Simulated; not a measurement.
Effect of tensor shear ε_xz = +0.80 % on ZnCu2SnS4

The reference is ZnCu₂SnS₄ (space group I-4, No. 82; a = 5.468 Å, c = 10.935 Å). Axes: x, y, z lie along a, b, c of the conventional cell.

One thing is altered: a pure shear with ε_xz = ε_zx = 0.0080; the atoms relax in the strained cell.

Calculations: DFT with PBE, PAW potentials and a 420 eV plane-wave cutoff, without spin-orbit coupling. Settings: 9×9×9 k-points, 0.05 eV Fermi–Dirac smearing.

Volume per atom: 20.43 Å³ (base 20.44 Å³)
Space group: P1 (No. 1) (base I-4 (No. 82))
Shortest interatomic distance: 2.315 Å (base 2.317 Å)
Energy relative to the base (free energy F): +0.7 meV/atom
Pressure (mean of the normal stresses, compression positive): 0.0 GPa (base 0.0 GPa)
Band gap: zero (base zero)
Valley order (the lowest conduction-band minima on the path, energy above the VBM, named in the base's zone): Γ 0.04 eV; X (1/2, 1/2, 0) 0.46 eV; X (0, 0, 1/2) 0.46 eV (base Γ 0.05 eV; X (0, 0, 1/2) 0.47 eV)
Stress (xx, yy, zz, yz, xz, xy; compression positive): (0.0, 0.0, 0.0, 0.0, -0.7, 0.0) GPa (rough)

Cost of the whole job for the changed cell (relaxation, final SCF and bands): about 15 core-minutes (a rough figure).

Without a gap, meshes like the base's 9×9×9 leave anisotropic stresses uncertain by several tenths of a GPa, and small strain energies with them. No phonon test of stability was made. The final runs are not spin-polarised. Gaps under 0.05 eV, about the width of the smearing, are given as zero. The zero or small gap of ZnCu2SnS4 can change with the level of theory.
